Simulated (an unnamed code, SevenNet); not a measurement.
# ZnCl₂ (P4₂/nmc, No. 137): properties by level of theory

```json
[
 {"level (code)": "SevenNet-0 (SevenNet)", "lattice constant a (Å)": "3.737", "lattice parameter c (Å)": "13.967"},
 {"level (code)": "SevenNet-l3i5 (SevenNet)", "lattice constant a (Å)": "3.734", "lattice parameter c (Å)": "?"},
 {"level (code)": "PBEsol (unnamed code)", "lattice constant a (Å)": "3.644", "lattice parameter c (Å)": "11.489"},
 {"level (code)": "PBE-D3(BJ) (unnamed code)", "lattice constant a (Å)": "?", "lattice parameter c (Å)": "10.767"},
 {"level (code)": "PBE-D4 (unnamed code)", "lattice constant a (Å)": "3.681", "lattice parameter c (Å)": "10.780"}
]
```

Task: Complete the blanks.

Result: 
- SevenNet-l3i5 (SevenNet), lattice parameter c (Å): 12.902
- PBE-D3(BJ) (unnamed code), lattice constant a (Å): 3.678

Caveats: the cell comes from a level without a dispersion term, which matters for the spacing of layers, chains or molecules (PBEsol, and both SevenNet potentials, which were trained on PBE and PBE+U data); the cell moved over 20 % in volume from its start (SevenNet-0 and SevenNet-l3i5). The unnamed code's density-functional and Hartree–Fock values are scalar-relativistic unless marked +SOC, with PAW data made under PBE.

Static lattice: no zero-point or thermal effects.
